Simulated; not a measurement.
Start of a relaxation of a bare Ir wire along [111], 19 atoms a period:

```yaml
crystal:
  lattice:
    - [17.50000, 0.00000, 0.00000]
    - [0.00000, 16.50000, 0.00000]
    - [0.00000, 0.00000, 6.70304]
  atoms:
    - { symbol: Ir, position: [0.31944, 0.50000, 0.66667] }
    - { symbol: Ir, position: [0.36458, 0.41708, 0.00000] }
    - { symbol: Ir, position: [0.36458, 0.58292, 0.00000] }
    - { symbol: Ir, position: [0.40972, 0.33415, 0.33333] }
    - { symbol: Ir, position: [0.40972, 0.50000, 0.33333] }
    - { symbol: Ir, position: [0.40972, 0.66585, 0.33333] }
    - { symbol: Ir, position: [0.45486, 0.41708, 0.66667] }
    - { symbol: Ir, position: [0.45486, 0.58292, 0.66667] }
    - { symbol: Ir, position: [0.50000, 0.33415, 0.00000] }
    - { symbol: Ir, position: [0.50000, 0.50000, 0.00000] }
    - { symbol: Ir, position: [0.50000, 0.66585, 0.00000] }
    - { symbol: Ir, position: [0.54514, 0.41708, 0.33333] }
    - { symbol: Ir, position: [0.54514, 0.58292, 0.33333] }
    - { symbol: Ir, position: [0.59028, 0.33415, 0.66667] }
    - { symbol: Ir, position: [0.59028, 0.50000, 0.66667] }
    - { symbol: Ir, position: [0.59028, 0.66585, 0.66667] }
    - { symbol: Ir, position: [0.63542, 0.41708, 0.00000] }
    - { symbol: Ir, position: [0.63542, 0.58292, 0.00000] }
    - { symbol: Ir, position: [0.68056, 0.50000, 0.33333] }
```

These are PBE (plane waves to 420 eV, PAW) values and carry that method's errors. Mesh 1×1×10. No spin polarisation, so a magnetic state wasn't tested. It repeats along c; a and b span vacuum. An idealised model, cut from the bulk lattice. Values not marked SOC lack spin–orbit coupling. Fermi–Dirac width 0.05 eV. Atoms and the period are free.

Problem. What does it relax into, and how much energy is released?

Solution. The free energy falls by 4.021 eV a period.

```yaml
crystal:
  lattice:
    - [17.50000, 0.00000, 0.00000]
    - [0.00000, 16.50000, 0.00000]
    - [0.00000, 0.00000, 6.50348]
  atoms:
    - { symbol: Ir, position: [0.33020, 0.50000, 0.67630] }
    - { symbol: Ir, position: [0.37079, 0.42090, 0.99994] }
    - { symbol: Ir, position: [0.37079, 0.57910, 0.99994] }
    - { symbol: Ir, position: [0.41509, 0.34400, 0.32356] }
    - { symbol: Ir, position: [0.39541, 0.50000, 0.33981] }
    - { symbol: Ir, position: [0.41509, 0.65600, 0.32356] }
    - { symbol: Ir, position: [0.44765, 0.40381, 0.66011] }
    - { symbol: Ir, position: [0.44765, 0.59619, 0.66011] }
    - { symbol: Ir, position: [0.50000, 0.34178, 0.00000] }
    - { symbol: Ir, position: [0.50000, 0.50000, 0.00000] }
    - { symbol: Ir, position: [0.50000, 0.65822, 0.00000] }
    - { symbol: Ir, position: [0.55235, 0.40381, 0.33989] }
    - { symbol: Ir, position: [0.55235, 0.59619, 0.33989] }
    - { symbol: Ir, position: [0.58491, 0.34400, 0.67644] }
    - { symbol: Ir, position: [0.60459, 0.50000, 0.66019] }
    - { symbol: Ir, position: [0.58491, 0.65600, 0.67644] }
    - { symbol: Ir, position: [0.62921, 0.42090, 0.00006] }
    - { symbol: Ir, position: [0.62921, 0.57910, 0.00006] }
    - { symbol: Ir, position: [0.66980, 0.50000, 0.32370] }
```
